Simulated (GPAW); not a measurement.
Input and output of a self-consistent single point for VSi2 (P6_422, 9 atoms in the cell) (GPAW).

Method of the run: PBEsol, real-space grid, GPAW PAW datasets PBEsol (made by gpaw-setup) (GPAW).

```xyz
9
Lattice="4.5726 0.0000 0.0000 -2.2863 3.9600 0.0000 0.0000 0.0000 6.3744" Properties=species:S:1:pos:R:3 pbc="T T T"
Si     0.0000     1.2878     0.0000
Si     3.4573     0.6439     4.2496
Si     1.1710     3.3161     2.1248
Si     2.2863     2.6722     0.0000
Si    -1.1710     3.3161     4.2496
Si     1.1153     0.6439     2.1248
V      2.2863     0.0000     0.0000
V      1.1432     1.9800     4.2496
V     -1.1432     1.9800     2.1248
```
Moments meant for the start (each program seeds them in its own way; μB, in the order of the atoms Si Si Si Si Si Si V V V): 0.0 0.0 0.0 0.0 0.0 0.0 2.0 2.0 2.0.

Reference input (self-consistent single point, DFT PBEsol, real-space grid, GPAW PAW datasets PBEsol (made by gpaw-setup)): spinpol = true; mode = fd; h = 0.18 Å; xc = PBEsol; kpts = 3 3 2; mesh shift (steps) = 0.5 0.5 0.5; occupations.name = fermi-dirac; occupations.width = 0.05 eV; nbands = -13; symmetry.symmorphic = false; symmetry.tolerance = 0.0005; maxiter = 120. This run's input differs from it in these lines:

```diff
@@ -23,3 +23,3 @@
             mode='fd',
-            h=0.18,
+            h=0.232,
             xc='PBEsol',
```

Output (repeated stretches shortened):

```
Input parameters:
  h: 0.232
  kpts: [[-0.16666667 -0.16666667 -0.25      ],
         [-0.16666667 -0.16666667  0.25      ],
         [-0.16666667  0.16666667 -0.25      ],
         ...,
         [ 0.5         0.16666667  0.25      ],
         [ 0.5         0.5        -0.25      ],
         [ 0.5         0.5         0.25      ]]
  maxiter: 120
  mode: fd
  nbands: -13
   [... lines left out ...]

Occupation numbers: Fermi-Dirac:
  width: 0.0500  # eV

Eigensolver

Densities:
  Coarse grid: 16*16*30 grid
  Fine grid: 32*32*60 grid
  Total Charge: 0.000000

Density mixing:
  Method: difference
  Backend: pulay
  Linear mixing parameter: 0.05
  old densities: 5
  Damping of long wavelength oscillations: 50

Hamiltonian:
  XC and Coulomb potentials evaluated on a 32*32*60 grid
  Interpolation: tri-quintic (5. degree polynomial)
  Poisson solver: FastPoissonSolver using
    Stencil: 8*3+1=25 point O(h^6) finite-difference Laplacian
    FFT axes: [np.int64(0), np.int64(1), np.int64(2)]
    FST axes: []

XC parameters: PBEsol with 2 nearest neighbor stencil

Number of atoms: 9
Number of atomic orbitals: 63
Number of bands in calculation: 47
Number of valence electrons: 63
Bands to converge: occupied

Density initialized from atomic densities
  47 bands from LCAO basis set

Atomic positions and initial magnetic moments

Positions:
   0 Si     0.000000    1.287788    0.000000    ( 0.0000,  0.0000,  0.0000)
   1 Si     3.457343    0.643894    4.249602    ( 0.0000,  0.0000,  0.0000)
   2 Si     1.171043    3.316094    2.124798    ( 0.0000,  0.0000,  0.0000)
   3 Si     2.286300    2.672200    0.000000    ( 0.0000,  0.0000,  0.0000)
   4 Si    -1.171043    3.316094    4.249602    ( 0.0000,  0.0000,  0.0000)
   5 Si     1.115257    0.643894    2.124798    ( 0.0000,  0.0000,  0.0000)
   6 V      2.286300    0.000000    0.000000    ( 0.0000,  0.0000,  2.0000)
   7 V      1.143150    1.979994    4.249602    ( 0.0000,  0.0000,  2.0000)
   8 V     -1.143150    1.979994    2.124798    ( 0.0000,  0.0000,  2.0000)

Unit cell:
           periodic     x           y           z      points  spacing
  1. axis:    yes    4.572600    0.000000    0.000000    16     0.2475
  2. axis:    yes   -2.286300    3.959988    0.000000    16     0.2475
  3. axis:    yes    0.000000    0.000000    6.374400    30     0.2125

  Lengths:   4.572600   4.572600   6.374400
  Angles:   90.000000  90.000000 119.999999

Effective grid spacing dv^(1/3) = 0.2468

Traceback (most recent call last):
   [... frames left out ...]
ValueError: Grid [ 8  8 15] not divisible by 2!
```

The program stopped with an error.  The full log also holds: “site-packages/gpaw/utilities/gpts.py:44: UserWarning: Initial realspace grid (16,16,28) inconsistent with symmetries.”. The full log also holds: “site-packages/gpaw/utilities/gpts.py:71: UserWarning: Using symmetrized grid: (16,16,30).”.

The starting cell comes from a database of published, mostly measured structures (it also holds non-ambient and calculated ones), without a prior relaxation at this level.
